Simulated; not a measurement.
Cell and atoms of amorphous Si30N42 on fcc Rh (111): The frame is taken from a snapshot of dynamics held at 300 K (mean kinetic temperature of the stretch 328 K), run with the CHGNet potential and a short-range wall. N atoms were pushed apart under 1.9 Å during the dynamics, to hinder bonds among them. The film was packed at a set density and make-up, and crystal atoms are held in the hot stages. The stretch lasted under a few ps.

```
CELL_PARAMETERS angstrom
      8.12466     0.00000     0.00000
      0.00000     9.38155     0.00000
      0.00000     0.00000    20.26486
ATOMIC_POSITIONS crystal
  Rh 0.99933 0.15788 0.00599
  Rh 0.16924 0.40572 0.01094
  Rh 0.01096 0.65481 0.01834
  Rh 0.19789 0.92476 0.00083
  Rh 0.34990 0.17045 0.01463
  Rh 0.51361 0.39998 0.01031
  Rh 0.35277 0.67171 0.98802
  Rh 0.51936 0.92101 0.01364
  Rh 0.67028 0.17117 0.01676
  Rh 0.83958 0.40625 0.00470
  Rh 0.67970 0.66441 0.01916
  Rh 0.86191 0.90617 0.01352
  Rh 0.16667 0.08333 0.12392
  Rh 0.00000 0.33333 0.12392
  Rh 0.16667 0.58334 0.12392
  Rh 0.00000 0.83334 0.12392
  Rh 0.50000 0.08333 0.12392
  Rh 0.33333 0.33333 0.12392
  Rh 0.50000 0.58334 0.12392
  Rh 0.33333 0.83334 0.12392
  Rh 0.83333 0.08333 0.12392
  Rh 0.66666 0.33333 0.12392
  Rh 0.83333 0.58334 0.12392
  Rh 0.66666 0.83334 0.12392
  Rh 0.00000 0.00000 0.23304
  Rh 0.16667 0.25000 0.23304
  Rh 0.00000 0.50000 0.23304
  Rh 0.16667 0.75000 0.23304
  Rh 0.33333 0.00000 0.23304
  Rh 0.50000 0.25000 0.23304
  Rh 0.33333 0.50000 0.23304
  Rh 0.50000 0.75000 0.23304
  Rh 0.66666 0.00000 0.23304
  Rh 0.83333 0.25000 0.23304
  Rh 0.66666 0.50000 0.23304
  Rh 0.83333 0.75000 0.23304
  Rh 0.96871 0.18679 0.35800
  Rh 0.13134 0.42907 0.34283
  Rh 0.96599 0.68597 0.34869
  Rh 0.15768 0.93959 0.34316
  Rh 0.32975 0.20525 0.33776
  Rh 0.46406 0.45187 0.36130
  Rh 0.30583 0.69204 0.35934
  Rh 0.48966 0.93958 0.34968
  Rh 0.62847 0.18689 0.37582
  Rh 0.80326 0.43509 0.35599
  Rh 0.64155 0.67807 0.33584
  Rh 0.80406 0.93862 0.33913
  Si 0.28415 0.03606 0.64980
  Si 0.42130 0.73434 0.64562
  Si 0.91745 0.87193 0.79602
  Si 0.30605 0.97334 0.81532
  Si 0.52136 0.39408 0.79005
  Si 0.12690 0.39842 0.74651
  Si 0.43282 0.19959 0.72176
  Si 0.90610 0.04548 0.60587
  Si 0.58844 0.81783 0.89757
  Si 0.12681 0.29487 0.59725
  Si 0.81472 0.28287 0.51347
  Si 0.80461 0.76154 0.65831
  Si 0.30992 0.53285 0.53805
  Si 0.07332 0.19587 0.85884
  Si 0.53045 0.68336 0.45318
  Si 0.13712 0.70001 0.75624
  Si 0.98894 0.51574 0.60528
  Si 0.66549 0.03221 0.46936
  Si 0.48201 0.24260 0.56557
  Si 0.33977 0.27138 0.90928
  Si 0.78684 0.02373 0.88868
  Si 0.66375 0.54827 0.56185
  Si 0.63922 0.51841 0.88934
  Si 0.00560 0.85392 0.43768
  Si 0.51577 0.72788 0.76449
  Si 0.32209 0.00114 0.47023
  Si 0.82034 0.16952 0.74519
  Si 0.05977 0.81571 0.91229
  Si 0.12260 0.81725 0.57178
  Si 0.04709 0.50167 0.87857
  N  0.35899 0.58165 0.45860
  N  0.26822 0.11585 0.86292
  N  0.80602 0.02761 0.79890
  N  0.13586 0.85731 0.81502
  N  0.32554 0.69211 0.72137
  N  0.69996 0.62830 0.48841
  N  0.14075 0.62774 0.57080
  N  0.83925 0.46152 0.89849
  N  0.44646 0.16312 0.63911
  N  0.64438 0.36186 0.54842
  N  0.94242 0.75068 0.73128
  N  0.11765 0.63664 0.92622
  N  0.07707 0.40534 0.66219
  N  0.30831 0.34582 0.55895
  N  0.00356 0.25983 0.78243
  N  0.49745 0.87597 0.45569
  N  0.21178 0.08740 0.40425
  N  0.60653 0.77823 0.68961
  N  0.11433 0.11783 0.61535
  N  0.83983 0.83249 0.88304
  N  0.47864 0.85602 0.82339
  N  0.62669 0.25374 0.75289
  N  0.32258 0.03913 0.73511
  N  0.33654 0.36185 0.74928
  N  0.82097 0.11447 0.66892
  N  0.56272 0.65231 0.93530
  N  0.81220 0.60047 0.61843
  N  0.93087 0.86579 0.60717
  N  0.46933 0.59850 0.59430
  N  0.97793 0.37450 0.54596
  N  0.50791 0.36692 0.87759
  N  0.15157 0.89259 0.49609
  N  0.58171 0.57092 0.80201
  N  0.93087 0.13324 0.91082
  N  0.47919 0.10559 0.50639
  N  0.10687 0.54428 0.79761
  N  0.28904 0.87322 0.61360
  N  0.80789 0.10337 0.53227
  N  0.58766 0.00082 0.92639
  N  0.81098 0.91386 0.43741
  N  0.81034 0.27779 0.42387
  N  0.15759 0.34984 0.89181
```

Calculation: PBE, scalar-relativistic without spin-orbit coupling (plane waves to 420 eV, PAW). Sampling: a 2×2×1 Γ-centred mesh; Fermi-Dirac width 0.1 eV; no spin polarisation.

**Question.** What static pressure (without the ions' kinetic part) does the frame have on this sampling and cutoff?

**Answer.** -0.91 GPa

**Question.** List the forces that the calculation returns.

**Answer.** 
```tsv
atom	Fx	Fy	Fz
Rh1	0.21	0.03	1.10
Rh2	0.24	-0.13	0.52
Rh3	0.25	0.05	0.15
Rh4	-1.03	-0.27	0.50
Rh5	-0.87	-0.57	0.39
Rh6	-0.44	1.43	0.78
Rh7	-1.20	-0.68	0.57
Rh8	-0.44	-0.23	1.01
Rh9	0.54	-0.73	0.31
Rh10	-0.04	0.96	-0.21
Rh11	0.04	-0.02	1.06
Rh12	-0.52	0.29	0.75
Rh13	-0.11	0.02	-0.44
Rh14	-0.04	-0.24	-0.52
Rh15	0.37	-0.34	0.12
Rh16	0.38	-0.04	0.19
Rh17	0.13	0.00	0.52
Rh18	-0.04	0.10	-0.18
Rh19	-0.17	-0.12	-0.06
Rh20	0.00	0.12	-0.38
Rh21	0.31	-0.04	0.15
Rh22	0.30	0.03	-0.21
Rh23	0.23	-0.34	0.27
Rh24	0.14	0.05	0.09
Rh25	-0.36	0.21	-0.04
Rh26	-0.47	0.33	-0.27
Rh27	-0.31	0.22	0.11
Rh28	0.00	0.01	0.64
Rh29	0.26	-0.01	-0.59
Rh30	0.63	0.12	-0.05
Rh31	-0.13	0.09	0.38
Rh32	-0.77	0.37	-0.52
Rh33	-0.69	0.41	-0.23
Rh34	-0.17	0.17	0.07
Rh35	-0.24	-0.29	0.20
Rh36	-0.01	0.29	-0.33
Rh37	0.53	0.22	0.24
Rh38	0.89	0.71	-0.38
Rh39	1.11	-0.34	-0.03
Rh40	-0.63	-0.67	-0.93
Rh41	-1.01	-1.19	1.22
Rh42	-0.34	-0.33	-0.28
Rh43	-0.53	-0.99	-0.43
Rh44	-0.50	-0.73	-0.13
Rh45	0.89	0.23	-0.74
Rh46	0.38	-0.22	-0.11
Rh47	0.22	-0.05	0.96
Rh48	1.18	-0.75	0.20
Si49	0.67	0.78	-0.17
Si50	-0.68	0.49	0.58
Si51	-0.54	0.47	-0.22
Si52	1.07	-0.27	-1.73
Si53	-0.57	0.51	0.49
Si54	0.17	-1.75	-0.47
Si55	1.12	0.54	-0.55
Si56	0.74	1.34	-1.00
Si57	-0.30	1.76	0.07
Si58	0.73	-0.95	-0.96
Si59	0.49	0.42	0.52
Si60	1.64	-0.56	1.36
Si61	0.24	-0.68	1.51
Si62	-0.33	0.97	-1.52
Si63	0.51	1.93	-1.33
Si64	0.47	0.19	1.22
Si65	0.54	0.06	-1.63
Si66	-0.86	-1.45	1.12
Si67	0.01	1.04	-0.94
Si68	2.34	-0.53	0.08
Si69	-1.87	-0.68	-1.12
Si70	-1.14	-0.46	-0.29
Si71	0.45	-2.53	-2.07
Si72	0.32	-0.47	-1.68
Si73	-1.08	-1.49	-0.50
Si74	1.14	-1.24	-0.31
Si75	0.05	1.06	-0.10
Si76	0.40	-0.57	0.94
Si77	-1.02	-2.01	0.02
Si78	-1.58	-0.52	-0.70
N79	-0.49	-0.37	-1.02
N80	0.27	0.47	0.45
N81	0.30	-1.21	1.12
N82	-1.50	-0.96	1.50
N83	0.55	0.51	-0.44
N84	0.83	-0.07	0.63
N85	-0.76	0.57	0.08
N86	0.53	0.67	0.40
N87	-0.75	-1.26	0.64
N88	-0.38	-0.16	0.29
N89	-1.71	1.34	-0.67
N90	0.46	1.86	0.31
N91	-0.07	0.97	2.07
N92	-0.91	1.87	-0.76
N93	-0.69	-0.42	-0.87
N94	-0.51	0.60	-0.63
N95	0.34	1.19	0.56
N96	0.11	0.53	-0.77
N97	-0.25	-0.54	-0.98
N98	0.41	-0.22	-1.60
N99	0.39	-0.70	1.31
N100	-0.90	0.92	0.77
N101	0.12	0.51	0.13
N102	1.02	-1.80	-0.18
N103	-0.89	0.33	1.46
N104	-0.28	1.41	-1.37
N105	-0.79	-0.44	0.42
N106	0.06	-0.74	-0.66
N107	-0.15	-0.09	-1.51
N108	0.05	-0.25	0.54
N109	-0.14	-0.07	0.14
N110	-0.26	0.48	0.26
N111	1.00	0.13	0.68
N112	0.72	0.63	0.88
N113	-0.79	0.60	0.34
N114	-0.78	0.15	0.12
N115	2.37	-0.87	1.29
N116	-0.07	-0.06	-0.49
N117	1.99	-0.08	-1.37
N118	0.37	0.34	0.13
N119	0.51	0.61	-0.54
N120	-0.68	1.06	1.23
```
(forces in eV/Å)
